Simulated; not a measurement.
Start of a relaxation of (Cd,Be)Te alloy cell BeCd3Te4 (zinc blende start), prepared with a machine-learned potential:

```yaml
crystal:
  lattice:
    - [0.10867, 6.33222, 6.40496]
    - [6.33222, 0.10867, 6.40496]
    - [6.44089, 6.44089, 0.00000]
  atoms:
    - { symbol: Cd, position: [0.00022, 0.00022, 0.01423] }
    - { symbol: Cd, position: [0.00022, 0.00022, 0.48532] }
    - { symbol: Be, position: [0.00016, 0.50016, 0.99984] }
    - { symbol: Cd, position: [0.01047, 0.51047, 0.48953] }
    - { symbol: Be, position: [0.50016, 0.00016, 0.99984] }
    - { symbol: Cd, position: [0.51047, 0.01047, 0.48953] }
    - { symbol: Cd, position: [0.50022, 0.50022, 0.01423] }
    - { symbol: Cd, position: [0.50022, 0.50022, 0.48532] }
    - { symbol: Te, position: [0.14757, 0.14757, 0.10243] }
    - { symbol: Te, position: [0.11943, 0.11943, 0.63057] }
    - { symbol: Te, position: [0.11096, 0.61096, 0.10918] }
    - { symbol: Te, position: [0.11096, 0.61096, 0.66890] }
    - { symbol: Te, position: [0.61096, 0.11096, 0.10918] }
    - { symbol: Te, position: [0.61096, 0.11096, 0.66890] }
    - { symbol: Te, position: [0.64757, 0.64757, 0.10243] }
    - { symbol: Te, position: [0.61943, 0.61943, 0.63057] }
```

Method: PBE (plane waves to 420 eV, PAW). Scalar-relativistic, without spin–orbit coupling. Its k-point mesh 4×4×4, Fermi–Dirac width 0.01 eV.

Held fixed: nothing of the cell; free forces relaxed under 0.03 eV/Å.

Question: What does it relax into, and how much energy is released?

Answer: The energy falls by 0.208 eV, and the end has space group Amm2, which the start had and the run cannot lower.

```yaml
crystal:
  lattice:
    - [0.01439, 6.36571, 6.41873]
    - [6.36571, 0.01439, 6.41873]
    - [6.38010, 6.38010, 0.00000]
  atoms:
    - { symbol: Cd, position: [0.99988, 0.99988, 0.00603] }
    - { symbol: Cd, position: [0.99988, 0.99988, 0.49421] }
    - { symbol: Be, position: [0.00091, 0.50091, 0.99909] }
    - { symbol: Cd, position: [0.00366, 0.50366, 0.49634] }
    - { symbol: Be, position: [0.50091, 0.00091, 0.99909] }
    - { symbol: Cd, position: [0.50366, 0.00366, 0.49634] }
    - { symbol: Cd, position: [0.49988, 0.49988, 0.00603] }
    - { symbol: Cd, position: [0.49988, 0.49988, 0.49421] }
    - { symbol: Te, position: [0.14452, 0.14452, 0.10548] }
    - { symbol: Te, position: [0.12418, 0.12418, 0.62582] }
    - { symbol: Te, position: [0.11349, 0.61349, 0.11304] }
    - { symbol: Te, position: [0.11349, 0.61349, 0.65999] }
    - { symbol: Te, position: [0.61349, 0.11349, 0.11304] }
    - { symbol: Te, position: [0.61349, 0.11349, 0.65999] }
    - { symbol: Te, position: [0.64452, 0.64452, 0.10548] }
    - { symbol: Te, position: [0.62418, 0.62418, 0.62582] }
```
